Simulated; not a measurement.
We consider SrLaAlO4 (I4mm, No. 107, 7 atoms in the cell; start mp-1218184), described by r²SCAN (plane waves, PAW).

Run with plane-wave cutoff 560 eV, 12×12×12 k mesh, Fermi–Dirac smearing 0.01 eV, scalar-relativistic PAW data made under PBE.

Cell (relaxed at this level):

```cif
data_AlLaO4Sr
_chemical_formula_sum 'Sr1 La1 Al1 O4'
_space_group_name_H-M_alt 'P 1'
_space_group_IT_number 1
_cell_length_a 6.79860
_cell_length_b 6.79860
_cell_length_c 6.79860
_cell_angle_alpha 147.843
_cell_angle_beta 147.843
_cell_angle_gamma 46.117
loop_
_space_group_symop_operation_xyz
  'x, y, z'
loop_
_atom_site_label
_atom_site_type_symbol
_atom_site_fract_x
_atom_site_fract_y
_atom_site_fract_z
_atom_site_occupancy
Sr1 Sr 0.64212 0.64212 0.00000 1
La1 La 0.35836 0.35836 0.00000 1
Al1 Al 0.00559 0.00559 0.00000 1
O1 O 0.83932 0.83932 0.00000 1
O2 O 0.16260 0.16260 0.00000 1
O3 O 0.99600 0.49600 0.50000 1
O4 O 0.49600 0.99600 0.50000 1
```

Question: What does this level give for the band gap, direct gap at Γ and bulk modulus?

Answer: 
band gap: 3.54 eV (on the SCF k mesh)
direct gap at Γ: 4.20 eV
bulk modulus: 161 GPa

Note: the relaxation could not lower the start's symmetry, so the cell can be a saddle point above a distorted one; the bulk modulus is −V dP/dV from two relaxed cells at ±2 % in volume.

Spin–orbit coupling is not included.

Static lattice: no zero-point or thermal effects.

Computing time: around 20 core-minutes (rough).

A start named mp-… is a Materials Project structure, which need not be a measured phase.
